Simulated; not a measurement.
**GaN: response to strain**

Take GaN in the wurtzite structure (space group P6_3mc, No. 186; a = 3.219 Å, c = 5.244 Å) as the base. Axes: x lies along a and z along c of the hexagonal cell.

Strains are applied to the cell and any free atomic positions relax; under biaxial strain the out-of-plane vector relaxes too.

All numbers come from PBE, scalar-relativistic without spin-orbit coupling, earlier PAW set.

Notes on the quantities. pressure: mean of the normal stresses, compression positive; electron mass: principal values.

| variant | volume per atom | space group | pressure | electron mass |
|---|---|---|---|---|
| base | 11.76 Å³ | P6_3mc (No. 186) | 0.00 GPa | 0.14, 0.16, 0.16 mₑ (at Γ) |
| biaxial strain −1.22 %, plane normal [001], relaxed out of plane | 11.54 Å³ | P6_3mc (No. 186) | 3.41 GPa | 0.15, 0.17, 0.17 mₑ (at Γ) |
| biaxial strain +1.53 %, plane normal [001], relaxed out of plane | 12.04 Å³ | P6_3mc (No. 186) | -3.83 GPa | 0.14, 0.15, 0.15 mₑ (at Γ) |
| biaxial strain +3.84 %, plane normal [001], relaxed out of plane | 12.47 Å³ | P6_3mc (No. 186) | -8.71 GPa | 0.12, 0.13, 0.13 mₑ (at Γ) |
| isotropic strain −1.95 % | 11.09 Å³ | P6_3mc (No. 186) | 11.57 GPa | 0.17, 0.19, 0.19 mₑ (at Γ) |
| uniaxial strain ε_xx = +1.26 % | 11.91 Å³ | Cmc2_1 (No. 36) | -2.09 GPa | 0.14, 0.15, 0.15 mₑ (at Γ) |
| uniaxial strain ε_yy = +5.01 % | 12.35 Å³ | Cmc2_1 (No. 36) | -7.53 GPa | 0.12, 0.13, 0.13 mₑ (at Γ) |
| tensor shear ε_yz = −2.01 % | 11.76 Å³ | Cm (No. 8) | 0.02 GPa | 0.14, 0.16, 0.16 mₑ (at Γ) |
| tensor shear ε_xy = +0.58 % | 11.76 Å³ | P2_1 (No. 4) | 0.00 GPa | 0.14, 0.16, 0.16 mₑ (at Γ) |
| tensor shear ε_yz = −0.95 % | 11.76 Å³ | Cm (No. 8) | 0.01 GPa | 0.14, 0.16, 0.16 mₑ (at Γ) |

The levels and masses belong to the bands next to the band gap. Masses are band curvatures over ±0.01 Å⁻¹ around the edge. No phonon test of stability was made.
